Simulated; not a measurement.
What uniaxial strain ε_xx = −4.31 % does to MoSi2

Start from MoSi₂ (space group I4/mmm, No. 139; a = 3.217 Å, c = 7.873 Å). Axes: x, y, z lie along a, b, c of the conventional cell.

Modification: the cell is compressed by 4.31 % along x with no lateral relaxation; the atoms relax in the strained cell.

The values are results of plane-wave PAW DFT at the PBE level (unnamed code 420 eV), no SOC, not measurements. Γ-centred 20×20×20 mesh, Fermi–Dirac width 0.05 eV.

```json
[
 {"quantity": "volume per atom", "base": "13.58 Å³", "changed": "12.99 Å³", "shift": "-0.59 Å³"},
 {"quantity": "space group", "base": "I4/mmm (No. 139)", "changed": "Immm (No. 71)", "shift": "–"},
 {"quantity": "shortest interatomic distance", "base": "2.596 Å", "changed": "2.579 Å", "shift": "-0.017 Å"},
 {"quantity": "energy relative to the base (free energy F)", "base": "0 meV/atom", "changed": "+33 meV/atom", "shift": "+33 meV/atom"},
 {"quantity": "pressure (mean of the normal stresses, compression positive)", "base": "0.0 GPa", "changed": "9.7 GPa", "shift": "+9.7 GPa"},
 {"quantity": "band gap", "base": "zero", "changed": "zero", "shift": "–"},
 {"quantity": "stress (xx, yy, zz, yz, xz, xy; compression positive) (rough)", "base": "–", "changed": "(18.9, 5.6, 4.5, 0.0, 0.0, 0.0) GPa", "shift": "–"}
]
```

Final structure:

```
CELL_PARAMETERS angstrom
     -1.53913     1.60846     3.93652
      1.53913    -1.60846     3.93652
      1.53913     1.60846    -3.93652
ATOMIC_POSITIONS crystal
  Mo 0.00000 0.00000 0.00000
  Si 0.33453 0.33453 0.00000
  Si 0.66547 0.66547 0.00000
```

Without a gap, meshes like the base's 20×20×20 leave anisotropic stresses uncertain by several tenths of a GPa, and small strain energies with them. Stability against distortions was not tested. All final runs are without spin polarisation.
